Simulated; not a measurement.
## Effective masses and thermopower of MoTe$_{2}$ under load (space group P6_3/mmc)

Input:

```
MoTe2
1.0
    3.46556     0.00000     0.00000
   -1.73278     3.00127     0.00000
    0.00000     0.00000    13.59579
Te Mo
4 2
Direct
  0.33333   0.66667   0.61681
  0.66667   0.33333   0.38319
  0.66667   0.33333   0.11681
  0.33333   0.66667   0.88319
  0.33333   0.66667   0.25000
  0.66667   0.33333   0.75000
```

Calculation: PBEsol+D3BJ with spin-orbit coupling, rigid bands (plane waves, PAW). Condition of this run: hydrostatic pressure -2 GPa (the target of the relaxation). How the cell was made: cell and atoms relaxed with PBEsol+d3bj, then loaded as said.

The band gap is 0.54 eV and the electron conductivity mass (300 K, dilute) is 0.48 (x), 0.48 (y), 0.42 (z) mₑ. The hole conductivity mass (300 K, dilute) is 1.18 (x), 1.18 (y), 3.2 (z) mₑ, the effective density of states N_c (300 K) is 4.7e19 cm⁻³ and the effective density of states N_v (300 K) comes out as 1.1e20 cm⁻³. The density-of-states mass, electrons comes out as 1.52 mₑ and the density-of-states mass, holes is 2.7 mₑ. The Seebeck coefficient, n-type 1e19 cm⁻³, 300 K is -347 μV/K. The best n-type power factor at 300 K for τ = 10 fs (best axis; densities from 1e16 to 1e21 cm⁻³ tried, whether or not they can be reached) comes out as 17.4 μW/(cm·K²) at 1e20 cm⁻³ and the Seebeck coefficient, p-type 1e19 cm⁻³, 300 K is 461 μV/K. The best p-type power factor at 300 K for τ = 10 fs (best axis; densities from 1e16 to 1e21 cm⁻³ tried, whether or not they can be reached) is 25 μW/(cm·K²) at 3e20 cm⁻³.

Rigid bands; masses and Seebeck coefficients take one relaxation time τ for all states and one kind of carrier; polarons and phonon drag are left out. Geometry: cell and atoms relaxed with PBEsol+D3(BJ).

PBEsol with a dispersion correction tends to overbind, so the cell can be several per cent short, in bad cases over ten, which usually narrows a gap: MoTe2 under load (space group P6_3/mmc).
